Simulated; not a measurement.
ScF3: pressure series

Take ScF3 in the ReO3 type structure (space group Pm-3m, No. 221; a = 4.020 Å) as the base.

Cell and atoms are relaxed at each pressure.

Calculations: Kohn–Sham DFT with the PBEsol functional, run with PAW and 420 eV plane waves, no spin-orbit coupling.

```csv
variant,band gap,width of the top valence band,shortest interatomic distance,smallest direct gap
base,6.26 eV,0.57 eV,2.010 Å,6.79 eV
pressure −2 GPa,6.15 eV,0.55 eV,2.025 Å,6.67 eV
pressure −1 GPa,6.21 eV,0.56 eV,2.017 Å,6.74 eV
pressure 1.5 GPa,6.34 eV,0.59 eV,2.000 Å,6.87 eV
pressure 3 GPa,6.41 eV,0.60 eV,1.991 Å,6.94 eV
pressure 5 GPa,6.50 eV,0.60 eV,1.979 Å,7.03 eV
pressure 7.5 GPa,6.60 eV,0.61 eV,1.966 Å,7.14 eV
pressure 10 GPa,6.70 eV,0.62 eV,1.954 Å,7.23 eV
```

Load acts through the strain it causes; cell and atoms are relaxed under it. Whether these cells are dynamically stable was not tested. Every cell under pressure started cubic and stayed cubic (Pm-3m), and no other phases were tried; real ScF3 turns rhombohedral under modest pressure, so the rows at higher pressure describe a hypothetical cubic phase. The base started in R32 and relaxed to Pm-3m at this level. All final runs are without spin polarisation.
